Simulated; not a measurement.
## ZnS, point defects

The reference is a 16-atom supercell of ZnS in the zinc blende structure (space group F-43m, No. 216; a = 5.443 Å) at its relaxed geometry.

One neutral defect a cell, atoms relaxed at fixed cell. The H atom starts at the tetrahedral site among four S atoms.

Calculations: PBE (PAW, no SOC), earlier PAW set.

```json
[
 {"change": "perfect supercell", "largest displacement of a host atom from its site in the perfect cell": "–", "pressure": "0.0 GPa"},
 {"change": "H interstitial (started 2.36 Å from the nearest host atom)", "largest displacement of a host atom from its site in the perfect cell": "___", "pressure": "___"},
 {"change": "Zn vacancy, symmetric start", "largest displacement of a host atom from its site in the perfect cell": "0.04 Å", "pressure": "-0.8 GPa"},
 {"change": "S on a Zn site (antisite), symmetric start", "largest displacement of a host atom from its site in the perfect cell": "0.16 Å", "pressure": "2.2 GPa"}
]
```

### Question
Complete the table.

### Answer

- H interstitial (started 2.36 Å from the nearest host atom), largest displacement of a host atom from its site in the perfect cell: 0.01 Å
- H interstitial (started 2.36 Å from the nearest host atom), pressure: 0.6 GPa

Perfect ZnS is non-magnetic; each defect cell's spin state is the one reached from its starting moments. The cell is small, so the values are those of an ordered compound at a high defect concentration; dilute-limit values will differ. A case with no gap was solved on a k-mesh chosen for an insulator, which is coarse for it. Defects with a symmetric start kept the site's symmetry and may sit on a saddle; the others started slightly shaken. Starting moments died away, wholly or in part, for S on a Zn site (antisite); another magnetic solution may exist.
